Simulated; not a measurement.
I on the 1x1 (110) surface of bcc W, one in a 1x1 cell (a full, crowded layer with I atoms only 2.76 Å apart, so the adsorption energy is not that of a lone I atom), started at the site 'top W'

Calculation: PBE (plane waves to 420 eV, PAW).

Set-up: 5 atoms, 6.6 Å thick at the start under the adsorbate (thin: gaps and levels are the slab's own); mesh 12x12x1; 0.1 eV smearing; dipole correction on; 2 atoms held, the rest relaxed; held to the start's symmetry, so lower structures may exist; no spin, no spin-orbit, no U, no dispersion correction. At the end it is bonded to W. In PBE it is, or lies within 0.03 eV of, the lowest of the starts that converged.

```yaml
adsorption energy against ½ I2(g): 1.03 eV
work_function_of_the_top_face: 2.99 eV
change_of_the_work_function: -1.83 eV
change_of_the_step_from_the_bottom_to_the_top_vacuum_level_against_the_clean_slab: -1.83 eV
energy_released_by_relaxation: 0.026 eV
height of the binding atom over the mean of the host atoms within 0.3 Å of the top one: 5.477 bohr
distances from the binding atom to the host atoms of the cell, each counted once at its nearest periodic image (three shortest): W at 2.90 Å, W at 5.33 Å, W at 7.34 Å
largest_move_of_a_host_atom: 0.01 Å
cost: very roughly 70 core-seconds
```

A negative adsorption energy means that the adsorbate is more stable on the surface than in its reference.
